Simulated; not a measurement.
# Response to strain in CdGa2Te4

Start from CdGa₂Te₄ (space group I-4, No. 82; a = 6.105 Å, c = 11.788 Å). Axes: x, y, z lie along a, b, c of the conventional cell.

Strains are applied to the cell and any free atomic positions relax; under biaxial strain the out-of-plane vector relaxes too.

Computed with plane-wave PAW DFT at the PBEsol level (unnamed code 420 eV), no spin-orbit coupling.

Computed cases, in order: biaxial strain −3.00 %, plane normal [001], relaxed out of plane; biaxial strain −2.25 %, plane normal [001], relaxed out of plane; biaxial strain −1.50 %, plane normal [001], relaxed out of plane; biaxial strain −0.75 %, plane normal [001], relaxed out of plane; the unstrained base.

Between which two neighbouring cases does the gap turn between direct and indirect?

Between biaxial strain −0.75 %, plane normal [001], relaxed out of plane (1.08 eV, indirect, Γ → M) and the unstrained base (1.13 eV, direct at Γ). The whole series: biaxial strain −3.00 %, plane normal [001], relaxed out of plane: 0.89 eV, indirect, Γ → M; biaxial strain −2.25 %, plane normal [001], relaxed out of plane: 0.95 eV, indirect, Γ → M; biaxial strain −1.50 %, plane normal [001], relaxed out of plane: 1.02 eV, indirect, Γ → M; biaxial strain −0.75 %, plane normal [001], relaxed out of plane: 1.08 eV, indirect, Γ → M; the unstrained base: 1.13 eV, direct at Γ.

With Te present, leaving out spin-orbit coupling can change the band edges. No phonon test of stability was made.
